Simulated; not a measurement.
The reference is BeTe in the zinc blende structure (space group F-43m, No. 216; a = 5.6637 Å). Axes: x, y, z lie along the cube axes.

The values are results of PBE (PAW, no spin-orbit coupling), not measurements.

For the base:

* **Pressure**: 0.0 kbar
* **Shortest interatomic distance**: 2.452 Å

Modification: the cell is stretched by 2.83 % along z with no lateral relaxation, atoms relaxed at fixed cell.

What does the calculation give for the pressure after the change?

The pressure (mean of the normal stresses, compression positive) goes from zero to -14.9 kbar.

What happens to the shortest interatomic distance?

The shortest interatomic distance goes up by 0.0234 Å, from 2.452 Å to 2.476 Å.

What does the calculation give for the energy relative to the base after the change?

The energy rises by 5.3 meV/atom.

The cells carry an imposed strain or load. Stability against distortions was not tested.
